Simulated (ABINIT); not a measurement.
Worked example: self-consistent single point of Mg (double-hcp stacking, P6_3/mmc, 4 atoms in the cell; not the ordinary hcp phase) in ABINIT.

Level of theory: PBE, PAW (JTH v2.0 PBE PAW) (plane waves; ABINIT).

The change in words: lattice scaled by 0.98. Reference geometry:
```
Mg
1.0
    3.22353     0.00000     0.00000
   -1.61176     2.79166     0.00000
    0.00000     0.00000    10.47055
Mg
4
Cartesian
  0.00000   0.00000   0.00000
  0.00000   0.00000   5.23527
  0.00000   1.86111   2.61764
  1.61177   0.93055   7.85291
```

Reference input (self-consistent single point, DFT, PBE, plane waves, PAW (JTH v2.0 PBE PAW)): pseudos = [Mg.GGA_PBE-JTH.xml]; ecut = 20 Ha; pawecutdg = 40 Ha; pawxcdev = 0; occopt = 7; tsmear = 0.1 eV; ngkpt = 8 8 3; nshiftk = 1; shiftk = 0 0 0; potentials = JTH v2.0 PBE PAW; nband = 27; kptopt = 1. This run's input differs from it in these lines:

```diff
@@ -3,6 +3,6 @@
 pseudos "Mg.GGA_PBE-JTH.xml"
-acell 3.2235289978 3.2235289978 10.4705470000 Angstrom
+acell 3.1590583002 3.1590583002 10.2611360000 Angstrom
 rprim
-         1.0000000000    0.0000000777    0.0000000000
-        -0.5000000673    0.8660253649    0.0000000000
+         1.0000000000    0.0000001362    0.0000000000
+        -0.5000001180    0.8660253357    0.0000000000
          0.0000000000    0.0000000000    1.0000000000
```

The program printed (abridged):

```
--- !BeginCycle
solver: {iscf: 17, nstep: 60, nline: 4, wfoptalg: 10, }
tolerances: {tolvrs: 1.00E-10, }
...

     iter   Etot(hartree)      deltaE(h)  residm     nres2
 ETOT  1  -251.07724581966    -2.511E+02 1.331E+01 2.908E+00
 ETOT  2  -254.31030963906    -3.233E+00 1.413E-02 1.098E+00
 ETOT  3  -254.30136273413     8.947E-03 5.554E-03 2.096E-01
 ETOT  4  -254.30066481136     6.979E-04 1.744E-03 2.629E-02
 ETOT  5  -254.30071894456    -5.413E-05 4.577E-04 1.180E-03
   [... 2 lines left out ...]
 ETOT  8  -254.30071553129    -9.362E-09 6.418E-05 6.142E-07
 ETOT  9  -254.30071552722     4.067E-09 3.179E-05 3.839E-08
 ETOT 10  -254.30071552687     3.548E-10 4.780E-05 9.762E-10
 ETOT 11  -254.30071552685     1.106E-11 2.541E-05 5.187E-11
 At SCF step   11       nres2   =  5.19E-11 < tolvrs=  1.00E-10 =>converged.

 Cartesian components of stress tensor (hartree/bohr^3)
  sigma(1 1)= -4.77570955E-05  sigma(3 2)=  0.00000000E+00
  sigma(2 2)= -4.77570957E-05  sigma(3 1)=  0.00000000E+00
  sigma(3 3)= -3.38598913E-05  sigma(2 1)=  2.80657286E-13

 ----iterations are completed or convergence reached----

 reduced coordinates (array xred) for    4 atoms
       0.000000000000      0.000000000000      0.000000000000
       0.000000000000      0.000000000000      0.500000000000
       0.333333333333      0.666666666667      0.250000000000
       0.666666666667      0.333333333333      0.750000000000
 cartesian forces (eV/Angstrom) at end:
    1      0.00000000000000     0.00000000000000     0.00000000000000
   [... lines left out ...]
 Fermi (or HOMO) energy (eV) =   4.62075   Average Vxc (eV)=  -8.39990
   [... lines left out ...]
'-kT*entropy'       : -2.82292718763403E-04
total_energy        : -2.54300717948870E+02
total_energy_eV     : -6.91987445198029E+03
...

-Cartesian components of stress tensor (GPa)         [Pressure=  1.2688E+00 GPa]
- sigma(1 1)= -1.40506202E+00  sigma(3 2)=  0.00000000E+00
- sigma(2 2)= -1.40506203E+00  sigma(3 1)=  0.00000000E+00
- sigma(3 3)= -9.96192228E-01  sigma(2 1)=  8.25722105E-09

 Calculation completed.
```

The run converged in 11 iterations. Against the reference run the free energy rises by 2.6 meV/atom and the pressure goes from -0.98 to 1.27 GPa. The two pressures alone imply a smaller rise. The printed stress is the derivative at a fixed set of plane waves, which makes the pressure too low where the cutoff isn't fully converged (Pulay stress), while the two energies are compared at the same cutoff of 20 Ha.

The starting cell comes from a database of computed structures (which also holds hypothetical and non-ambient phases and stackings), without a prior relaxation at this level. Its lattice was rescaled by a random factor within 2.5 % of one. For this run, on top of that: lattice scaled by 0.98.

Cost on one core of a shared machine: roughly 80 s.
